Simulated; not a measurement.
Input and output of a relaxation of the atoms for Cu3Au (P1, 4 atoms in the cell) (unnamed code).

Level of theory: PBE, PAW files (plane waves; the unnamed code).

The change in words: atoms moved at random; relax: default → atoms; relax.f_tol: default → 0.005 eV/Å. Reference geometry:
```xyz
4
Lattice="3.7096 0.0000 0.0000 0.0000 3.7096 0.0000 0.0000 0.0000 3.7096" Properties=species:S:1:pos:R:3 pbc="T T T"
Cu     0.0000     1.8548     1.8548
Cu     1.8548     0.0000     1.8548
Cu     1.8548     1.8548     0.0000
Au     0.0000     0.0000     0.0000
```

Reference input (self-consistent single point, DFT, PBE, plane waves, PAW files): basis.ecutwfc = 420 eV; kpoints.mp_grid.grid = 9 9 9; hamiltonian.xc = pbe; hamiltonian.pseudopotentials = {kind: paw} (the program's default PAW files); scf.occupations.method = fermi_dirac; scf.occupations.width = 0.1 eV. This run's input differs from it in these lines:

Unnamed-code input:
```diff
@@ -7,6 +7,6 @@
   atoms:
-    - { symbol: Cu, position: [0.000000, 0.500000, 0.500000] }
-    - { symbol: Cu, position: [0.500000, 0.000000, 0.500000] }
-    - { symbol: Cu, position: [0.500000, 0.500000, 0.000000] }
-    - { symbol: Au, position: [0.000000, 0.000000, 0.000000] }
+    - { symbol: Cu, position: [0.003189, 0.503136, 0.500244] }
+    - { symbol: Cu, position: [0.499651, -0.001414, 0.499614] }
+    - { symbol: Cu, position: [0.499897, 0.496423, 0.003673] }
+    - { symbol: Au, position: [-0.002737, 0.001855, -0.003531] }
 basis:
@@ -20,2 +20,4 @@
   occupations: { method: fermi_dirac, width: 0.1 }
+relax:
+  f_tol: 0.005
 output:
```

Output (repeated stretches shortened):

```
   [... SCF lines of the steps left out ...]
relax step   1: F+E_penalty+E_count = -33026.86655909 eV  Δ(F+E_penalty+E_count) = +0.000e0 eV  max|allowed force component| = 1.370e-1 eV/Å  Δτ_max = 0.0000 Å  (10 SCF iters, dr2 threshold 6.25e-7 eV, accepted)
relax step   2: F+E_penalty+E_count = -33026.86917849 eV  Δ(F+E_penalty+E_count) = -2.619e-3 eV  max|allowed force component| = 5.659e-2 eV/Å  Δτ_max = 0.0097 Å  (6 SCF iters, dr2 threshold 1.17e-6 eV, accepted)
relax step   3: F+E_penalty+E_count = -33026.87020889 eV  Δ(F+E_penalty+E_count) = -1.030e-3 eV  max|allowed force component| = 1.552e-3 eV/Å  Δτ_max = 0.0111 Å  (6 SCF iters, dr2 threshold 2.00e-7 eV, accepted)
relax step   4: F+E_penalty+E_count = -33026.87020890 eV  Δ(F+E_penalty+E_count) = -1.710e-8 eV  max|allowed force component| = 1.528e-3 eV/Å  Δτ_max = 0.0000 Å  (6 SCF iters, accepted)
Free energy (F): -33026.870209 eV
Internal energy: -33026.839052 eV  (E = F + TS)
E sigma→0 (E₀):  -33026.854630 eV
Entropy (-TS):   -0.031157 eV (-7.789 meV/atom)
Fermi energy:    18.508351 eV
--- Forces (eV/Å), atoms counted from 1 ---
  atom   1  Cu    -0.00152830     0.00019956     0.00044166
  atom   2  Cu     0.00048522     0.00019346     0.00040470
  atom   3  Cu     0.00049300    -0.00015963    -0.00146358
  atom   4  Au     0.00054981    -0.00023332     0.00061692
--- Stress (GPa, compression-positive) ---
        9.385001       0.000001      -0.000007
        0.000001       9.385001       0.000001
       -0.000007       0.000001       9.385001
  P = ⅓ Tr σ = 9.3850 GPa (93.850 kbar)
  The stress holds the Pulay correction. Without it, at fixed plane waves, as pw.x and ABINIT print it: P = 9.2601 GPa
   [... lines left out ...]
  atoms:
    - { symbol: Cu, position: [7.435583103880246e-5, 0.49999542386910234, 0.49998193215633935] }
    - { symbol: Cu, position: [0.4999814310861222, -1.0789799559530712e-5, 0.4999831867890771] }
    - { symbol: Cu, position: [0.49998116738192394, 0.5000076160596703, 7.196651027797066e-5] }
    - { symbol: Au, position: [-3.695429908506854e-5, 7.749870786863562e-6, -3.7085455694518234e-5] }
```

The run converged.  The full log also holds: “iter 4 did not close the SCF: its close was put off for the readings that it lacked (scf_convergence_deferred on its scf_iter line)”. The full log also holds: “iter 5 did not close the SCF: its close was put off for the readings that it lacked (scf_convergence_deferred on its scf_iter line)”.

Summary of the result:
- Free energy E − TS (on the zero of these files) = -33026.8702 eV
- Fermi level (on the code's own zero) = 18.51 eV
- Pressure = 9.39 GPa
- Largest force (vector length) = 0.002 eV/Å
- Relaxation steps = 4

The starting cell comes from a database of computed structures (which also holds hypothetical and non-ambient phases and stackings), without a prior relaxation at this level. Its lattice was rescaled by a random factor within 2.5 % of one. For this run, on top of that: atoms moved at random. Spin polarisation is off. The unnamed code's pressure includes its estimate of the finite-basis (Pulay) stress.

Cost on one core of a shared machine: roughly 3 min.
